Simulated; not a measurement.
**How the band gap of GeSb2Te4 (R3m, No. 160, 7 atoms in the cell; start mp-1224350) moves with the method**

No measured value is used here.

```csv
level (code),value (eV),cell (Å³/atom)
LDA,?,29.18
PBE+SOC,0.01 (indirect),30.55
PBEsol+SOC,0.02 (indirect),30.55
PBE-D3(BJ),?,30.55
r²SCAN+SOC,0.00,30.55
HSE06,0.27,30.55
PBE0,0.60,30.55
```

Question: Fill in the missing entries.

Answer: 
- LDA, value (eV): 0.17
- PBE-D3(BJ), value (eV): 0.25

Computed values are for a static lattice. Levels without +SOC have no spin–orbit coupling; where heavier elements are present it shifts gaps, mostly down, and can invert bands. A gap of zero means that the bands touch or overlap; how far they overlap is not shown.  PBE-D3(BJ): a distance lies near a switch of the dispersion term, which can move the cell. Values are at the PBE-D3(BJ) cell; LDA at the level's own equilibrium cell; PBE-D3(BJ) at the level's own relaxed cell. Cutoffs and k meshes differ between the levels. The program's density-functional and Hartree–Fock values are scalar-relativistic unless marked +SOC, with PAW data made under PBE.

A start named mp-… is a Materials Project structure, which need not be a measured phase.
